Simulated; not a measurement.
Starting structure for Sn on the 1x1 (111) surface of fcc Pt, one in a 2x2 cell, started at the site 'hollow Pt-Pt-Pt over Pt at depth 4.6 Å'.

```xyz
17
Lattice="5.6144 0.0000 0.0000 -2.8072 4.8622 0.0000 0.0000 0.0000 26.0000" Properties=species:S:1:pos:R:3 pbc="T T T"
Pt     0.0000     1.6207     9.5649
Pt    -1.4036     4.0519     9.5649
Pt     2.8072     1.6207     9.5649
Pt     1.4036     4.0519     9.5649
Pt     1.4036     0.8104    11.8668
Pt     0.0000     3.2415    11.8668
Pt     4.2108     0.8104    11.8668
Pt     2.8072     3.2415    11.8668
Pt     0.0000     0.0000    14.1332
Pt    -1.4036     2.4311    14.1332
Pt     2.8072     0.0000    14.1332
Pt     1.4036     2.4311    14.1332
Pt     0.0000     1.6207    16.4351
Pt    -1.4036     4.0519    16.4351
Pt     2.8072     1.6207    16.4351
Pt     1.4036     4.0519    16.4351
Sn     1.4036     0.8104    18.7551
```

Computed with PBE (plane waves to 420 eV, PAW).

Set-up: 17 atoms, 6.9 Å thick at the start under the adsorbate (thin: gaps and levels are the slab's own); mesh 6x6x1; 0.1 eV smearing; dipole correction on; 8 atoms held, the rest relaxed; held to the start's symmetry, so lower structures may exist; no spin, no spin-orbit, no U, no dispersion correction. Held atoms (counted from 1): 1, 2, 3, 4, 5, 6, 7, 8.

Question: Which atoms move most when this structure relaxes, how far, and what energy is gained?

Answer: the energy falls by 0.24 eV. At the end it is bonded to 3 Pt. In PBE it is, or lies within 0.03 eV of, the lowest of the starts that converged. Moves over a fifth of the largest (Å, atoms counted from 1):

| atom | Δx | Δy | Δz |
|---|---|---|---|
| Sn17 | 0.00 | 0.00 | -0.16 |
| Pt13 | -0.03 | 0.02 | 0.07 |
| Pt14 | 0.00 | -0.03 | 0.07 |
| Pt15 | 0.03 | 0.02 | 0.07 |
| Pt16 | 0.00 | 0.00 | 0.04 |

Path of the relaxation:

| step | E − E_final (eV) | largest force component (eV/Å) |
|---|---|---|
| 1 | 0.243 | 1.782 |
| 2 | 0.013 | 0.495 |
| 3 | 0.001 | 0.108 |
| 4 | 0.000 | 0.003 |
